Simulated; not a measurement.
# By hand: energy of one form of HgTe over another

Subject: the energy of one form of HgTe over another. The value is E(A) − E(B), in meV per atom.

A: HgTe (P3₂21), 6 atoms in the cell; this is a cell whose start was taken from, or built on, an entry of a structure database, and that this text hasn't matched to a measured one.
```yaml
crystal:
  lattice:
    - [4.52224, 0.00000, 0.00000]
    - [-2.26112, 3.91637, 0.00000]
    - [0.00000, 0.00000, 10.25294]
  atoms:
    - { symbol: Hg, position: [0.65192, 0.65192, 0.00000] }
    - { symbol: Hg, position: [0.34808, 0.00000, 0.66667] }
    - { symbol: Hg, position: [0.00000, 0.34808, 0.33333] }
    - { symbol: Te, position: [0.54385, 0.54385, 0.50000] }
    - { symbol: Te, position: [0.45615, 0.00000, 0.16667] }
    - { symbol: Te, position: [0.00000, 0.45615, 0.83333] }
```

B: HgTe (zinc blende, F-43m), 2 atoms in the cell. Conventional cell: a = 6.5461 Å, b = 6.5461 Å, c = 6.5461 Å, α = 90.00°, β = 90.00°, γ = 90.00°.

Method: PAW, neutral cells at 0 K with nuclei at rest, on structures from PBE+D3(BJ). The program runs with its PAW set soft_1. Other levels take these structures. The lattices are those relaxed with PBE+D3(BJ), so at other levels the solids can be strained, which adds to the spread. A dispersion term (D3(BJ), or D4 for r2SCAN) was computed beside these levels and is taken off wherever the name lacks it. Space groups of crystals are read within 0.01 Å. Spin-orbit coupling is left out.

Total energies of the cells in eV, at zero smearing width. They compare only within one column; the weights balance every element.

```csv
cell,atoms,weight,r2SCAN,RPBE
A: HgTe (P3₂21),6,+1,-62474.58931,-62457.99246
B: HgTe (zinc blende),2,−3,-20824.95414,-20819.52415
```

r2SCAN: (-62474.58931) − 3 × (-20824.95414) = 0.273 eV; dividing by 6 atoms gives 46 meV/atom.

RPBE: (-62457.99246) − 3 × (-20819.52415) = 0.580 eV; dividing by 6 atoms gives 97 meV/atom.

What follows from the r2SCAN value: Against the thermal energy at 300 K, k_BT = 25.9 meV, the difference of 45.5 meV per atom is 1.8 k_BT. To turn the order at 1000 K, where k_BT = 86.2 meV, the higher one would need 0.53 k_B per atom more entropy.
